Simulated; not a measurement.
WSe2: response to strain

Base system: WSe2 (space group P6_3/mmc, No. 194; a = 3.2790 Å, c = 12.7862 Å; layered, stacked along the Cartesian z axis). Axes: x lies along a and z along c of the hexagonal cell.

Strains are applied to the cell and any free atomic positions relax.

Computed with PBE-D3(BJ), scalar-relativistic without spin-orbit coupling.

Candidates:
(a) uniaxial strain ε_xx = +0.60 %
(b) uniaxial strain ε_xx = +1.80 %
(c) uniaxial strain ε_xx = +2.40 %

Notes on the quantities. energy relative to the base: free energy F.

Q: Order them by energy relative to the base, highest first.

A: (c) uniaxial strain ε_xx = +2.40 % (+6.7 meV/atom), (b) uniaxial strain ε_xx = +1.80 % (+3.8 meV/atom), (a) uniaxial strain ε_xx = +0.60 % (+0.4 meV/atom)

Whether these cells are dynamically stable was not tested.
